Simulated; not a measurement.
(BeTe)7/(ZnSe)7 zinc blende (110) superlattice on ZnSe

A (110) superlattice of 7 layers of BeTe and 7 of ZnSe (both in the zinc blende type), in-plane lattice that of ZnSe; the cell holds Be7Te7Zn7Se7. Offsets are the edge of ZnSe less that of BeTe.

Methods: PBE (plane waves to 420 eV, PAW); r2SCAN (plane waves to 500 eV, PAW); HSE06 (plane waves to 420 eV, PAW). Geometries and values that name no level are of the first. Spin–orbit coupling is left out; with elements this heavy it can move edges by tenths of an eV. Its k-point mesh 6×4×1, Fermi–Dirac width 0.01 eV. HSE06 ran on meshes of its own (5×4×5); its edges and gaps are taken over the mesh and over extra points off it, mostly where PBE has its edges.

- period: 28.09 Å
- in-plane lattice vector: 4.054 Å
- strain of bulk BeTe held on this lattice, in plane and along the normal: +1.22 %, then -0.54 %
- PBE gap of the superlattice over the mesh and listed points off it: 1.26 eV
- r2SCAN gap of the superlattice over the mesh and listed points off it: 1.71 eV
- valence offset, ZnSe less BeTe (PBE): -0.62 eV
- conduction offset, ZnSe less BeTe (PBE): -1.44 eV
- alignment (PBE): type II (staggered)
- valence offset, ZnSe less BeTe (HSE06 edges on the PBE line-up): -0.80 eV
- conduction offset, ZnSe less BeTe (HSE06 edges on the PBE line-up): -1.19 eV
- alignment (HSE06 edges on the PBE line-up): type II (staggered)
- valence offset (r2SCAN): -0.71 eV
- conduction offset (r2SCAN): -1.31 eV
- alignment (r2SCAN): type II (staggered)

```xyz
28
Lattice="4.0540 0.0000 0.0000 0.0000 5.7322 0.0000 0.0000 0.0000 28.0913" Properties=species:S:1:pos:R:3 pbc="T T T"
Be     0.0000    -0.1176    -0.0746
Te     2.0270     1.2916     0.0204
Be     2.0270     2.7473     1.9841
Te     0.0000     4.1667     1.9425
Be     0.0000    -0.1213     3.9459
Te     2.0270     1.3008     3.9636
Be     2.0270     2.7455     5.9474
Te     0.0000     4.1680     5.9474
Be     0.0000    -0.1213     7.9489
Te     2.0270     1.3008     7.9312
Be     2.0270     2.7473     9.9107
Te     0.0000     4.1667     9.9523
Be     0.0000    -0.1176    11.9694
Te     2.0270     1.2916    11.8744
Zn     2.0270     2.9723    13.9223
Se     0.0000     4.4254    13.8680
Zn     0.0000     0.1305    15.9145
Se     2.0270     1.5633    15.9593
Zn     2.0270     3.0002    17.9770
Se     0.0000     4.4333    17.9547
Zn     0.0000     0.1278    19.9930
Se     2.0270     1.5614    19.9930
Zn     2.0270     3.0002    22.0091
Se     0.0000     4.4333    22.0313
Zn     0.0000     0.1305    24.0716
Se     2.0270     1.5633    24.0268
Zn     2.0270     2.9723    26.0638
Se     0.0000     4.4254    26.1181
```
